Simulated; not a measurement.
# PbO2, response to strain

Take PbO2 in the rutile structure (space group P4_2/mnm, No. 136) as the base.

```yaml
crystal:
  lattice:
    - [5.08163, 0.00000, 0.00000]
    - [0.00000, 5.08163, 0.00000]
    - [0.00000, 0.00000, 3.44364]
  atoms:
    - { symbol: Pb, position: [0.00000, 0.00000, 0.00000] }
    - { symbol: Pb, position: [0.50000, 0.50000, 0.50000] }
    - { symbol: O, position: [0.30796, 0.30796, 0.00000] }
    - { symbol: O, position: [0.80796, 0.19204, 0.50000] }
    - { symbol: O, position: [0.19204, 0.80796, 0.50000] }
    - { symbol: O, position: [0.69204, 0.69204, 0.00000] }
```

Strains are applied to the cell and any free atomic positions relax.

The values are results of plane-wave PAW DFT at the PBE level (unnamed code 420 eV), spin-orbit coupling left out, not measurements.

Notes on the quantities. energy relative to the base: free energy F.

| isotropic strain (%) | energy relative to the base (meV/atom) |
|---|---|
| -3 | 50.3 |
| -2.4 | 31.4 |
| -1.8 | ? |
| -1.2 | 7.4 |
| -0.6 | 1.8 |
| 0 | 0.0 |

Problem. Fit ΔE = Aε² + Bε³ (ε in %) to the rows shown and predict the withheld row.

Solution. Least squares on the printed values gives A = 4.87 and B = -0.24 meV/atom (largest residual 0.0 meV/atom); this predicts 17.2 meV/atom, and the run gives 17.2 meV/atom, in agreement.

Stability against distortions was not tested. All final runs are without spin polarisation.
